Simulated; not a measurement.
Take Sc in the hcp (Mg type) structure (space group P6_3/mmc, No. 194; a = 3.277 Å, c = 5.085 Å) as the base.

Structures relaxed with the program, PBEsol, PAW, cutoff 420 eV, without spin-orbit coupling.

Base:

Simulated powder pattern, Co Kα, λ = 1.79026 Å (kinematic, ideal powder, no thermal factors, no anomalous dispersion; the 10 strongest lines at most, above 2 %, up to 2θ = 90°):

```json
[
 {"2θ (°)": "36.77", "I/Imax (%)": "25", "hkl": "(100)"},
 {"2θ (°)": "41.22", "I/Imax (%)": "24", "hkl": "(002)"},
 {"2θ (°)": "42.35", "I/Imax (%)": "100", "hkl": "(101)"},
 {"2θ (°)": "56.41", "I/Imax (%)": "14", "hkl": "(102)"},
 {"2θ (°)": "66.23", "I/Imax (%)": "16", "hkl": "(110)"},
 {"2θ (°)": "75.92", "I/Imax (%)": "16", "hkl": "(103)"},
 {"2θ (°)": "78.22", "I/Imax (%)": "2.4", "hkl": "(200)"},
 {"2θ (°)": "81.07", "I/Imax (%)": "18", "hkl": "(112)"},
 {"2θ (°)": "81.82", "I/Imax (%)": "13", "hkl": "(201)"},
 {"2θ (°)": "89.51", "I/Imax (%)": "2.3", "hkl": "(004)"}
]
```

Now apply this change: Ca replaces 75.0 % of the Sc, ordered in a cell of 4 atoms (starting symmetry Pmm2) and fully relaxed.

Starting cell:

```
Ca3Sc
1.0
   -3.78684     0.00000     0.00000
    0.00000     0.00000    -5.87634
    0.00000    -6.55900     0.00000
Ca Sc
3 1
Direct
  0.00000   0.25000   0.66667
  0.50000   0.25000   0.16667
  0.50000   0.75000   0.83333
  0.00000   0.75000   0.33333
```

Task: How do the reflections move or split?

Result: 
Simulated powder pattern, Co Kα, λ = 1.79026 Å (kinematic, ideal powder, no thermal factors, no anomalous dispersion; the 10 strongest lines at most, above 2 %, up to 2θ = 90°):

```tsv
2θ (°)	d (Å)	I/Imax (%)	hkl
33.02	3.150	27	(101)
34.49	3.020	44	(020)
36.86	2.831	57	(012)
37.38	2.793	100	(111)
48.49	2.180	18	(121)
58.22	1.840	17	(103)
63.35	1.705	11	(032)
63.70	1.696	19	(131)
69.46	1.571	20	(123)
71.93	1.524	14	(212)
```

The indices refer to each structure's own conventional cell; one index is shown for lines that coincide. The space group is now Pmm2 (No. 25).

These are small ordered cells, not random alloys; other orderings at the same x differ. Whether these cells are dynamically stable was not tested. All final runs are without spin polarisation. An odd electron count without spin: Ca3Sc. Ca3Sc has a high density of states at the Fermi level and may be magnetic at this level.
